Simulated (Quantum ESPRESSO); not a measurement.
Quantum ESPRESSO is run on a sheet of W₂C (3 atoms in the cell), and the run fails. The aim is a zone-centre phonon calculation with DFT, PBE, plane waves, PseudoDojo stringent norm-conserving (PBE) pseudopotentials.

The self-consistent step had converged with these keywords: prefix = W2C; ecutwfc = 85 Ry; occupations = smearing; smearing = fermi-dirac; degauss = 0.0073499 Ry; potentials = {C: C.upf, W: W.upf}; K_POINTS = automatic 8 8 1 0 0 0; conv_thr = 1e-09 Ry; mixing_beta = 0.3. The next shown step is ph.x.

Input as run:

```fortran
phonons at the zone centre
&inputph
    prefix = 'W2C'
    outdir = './tmp'
    tr2_ph = 1.0d-14
    fildyn = 'dyn.G'
    epsil = .true.
/
0.0 0.0 0.0
```

Log, with long lists cut:

```
     Reading xml data from directory:

     ./tmp/W2C.save/

     G-vector sticks info
     --------------------
     sticks:   dense  smooth     PW     G-vecs:    dense   smooth      PW
     Sum         823     823    241               100017   100017   15495

     Reading collected, re-writing distributed wavefunctions in ./tmp/

 %%%%%%%%%%%%%%%%%%%%%%%%%%%%%%%%%%%%%%%%%%%%%%%%%%%%%%%%%%%%%%%%%%%%%%%%%%%%%%
     Error in routine phq_readin (1):
     no elec. field with metals
 %%%%%%%%%%%%%%%%%%%%%%%%%%%%%%%%%%%%%%%%%%%%%%%%%%%%%%%%%%%%%%%%%%%%%%%%%%%%%%

     stopping ...
```

**Question.** Read the log: what does the program object to, and what is the fix?

**Answer.** The fault is the dielectric response asked with smeared occupations. The response to a homogeneous field is defined for insulators with fixed occupations. To fix it, drop the request, or use fixed occupations in an insulator. The program stopped in the step ph.x before computing anything there.

On the sound input: the starting cell was generated: these elements placed on a structure prototype, without a prior relaxation; it need not be a known phase or ordering of this composition. Its atoms were displaced at random. Spin polarisation is off. Forces in this geometry exceed 1 eV/Å.
